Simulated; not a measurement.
Response to strain in MoSi2

Consider MoSi2 (space group P6_222, No. 180; a = 4.6134 Å, c = 6.6094 Å; a cell from a computed database, its experimental status unchecked). Axes: x lies along a and z along c of the hexagonal cell.

Strains are applied to the cell and any free atomic positions relax; under biaxial strain the out-of-plane vector relaxes too; under stress the whole cell relaxes.

The values are results of DFT with PBE, PAW potentials and a 420 eV plane-wave cutoff, no SOC, earlier PAW set, not measurements.

Notes on the quantities. pressure: mean of the normal stresses, compression positive.

```csv
variant,band gap,volume per atom,pressure
base,0.06 eV,13.54 Å³,0.00 GPa
"biaxial strain −4.86 %, plane normal [001], relaxed out of plane",0.30 eV,12.65 Å³,17.39 GPa
"biaxial strain −4.70 %, plane normal [001], relaxed out of plane",0.29 eV,12.68 Å³,16.65 GPa
"biaxial strain −3.60 %, plane normal [001], relaxed out of plane",0.21 eV,12.87 Å³,11.94 GPa
"biaxial strain −2.29 %, plane normal [001], relaxed out of plane",0.13 eV,13.11 Å³,7.04 GPa
uniaxial strain ε_xx = +5.92 %,zero,14.34 Å³,-9.4 GPa
uniaxial strain ε_zz = −0.89 %,zero,13.42 Å³,2.0 GPa
"uniaxial stress, 0.5 GPa tension along x",0.06 eV,13.55 Å³,–
tensor shear ε_yz = −1.36 %,zero,13.53 Å³,0.1 GPa
```

Stability under load was not tested beyond the relaxation. All final runs are without spin polarisation. Gaps under 0.05 eV, about the width of the smearing, are given as zero. The zero or small gap of MoSi2 can change with the level of theory.
